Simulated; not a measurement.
Given:

```xyz
4
Lattice="3.8175 0.0000 0.0000 -1.9087 3.3060 0.0000 0.0000 0.0000 6.2604" Properties=species:S:1:pos:R:3 pbc="T T T"
Zn     0.0000     2.2040     0.0016
Zn     1.9087     1.1020     3.1318
S      0.0000     2.2040     2.3461
S      1.9087     1.1020     5.4763
```

Calculation: r2SCAN with spin-orbit coupling, rigid bands (plane waves, PAW). Condition of this run: hydrostatic pressure of -2 GPa (compression positive) (the target of the relaxation). Cell: cell and atoms relaxed with PBEsol, then loaded as said.

Problem. Predict the hole conductivity mass (n e² τ/σ) at 300 K, by direction if it differs.

Solution. 1.06 (x), 1.06 (y), 1.54 (z) mₑ.

Problem. Predict the electron conductivity mass (n e² τ/σ) at 300 K, by direction if it differs.

Solution. 0.22 (x), 0.22 (y), 0.187 (z) mₑ.

Problem. And the band gap?

Solution. 2.72 eV at this level; semilocal functionals usually fall short of the measured gap.

Rigid bands, one relaxation time for all states, no polarons. Geometry: cell and atoms relaxed with PBEsol.

ZnS under load (space group P6_3mc) is not the form stable at room temperature and pressure; it is a metastable, high-pressure, high- or low-temperature or hypothetical form.
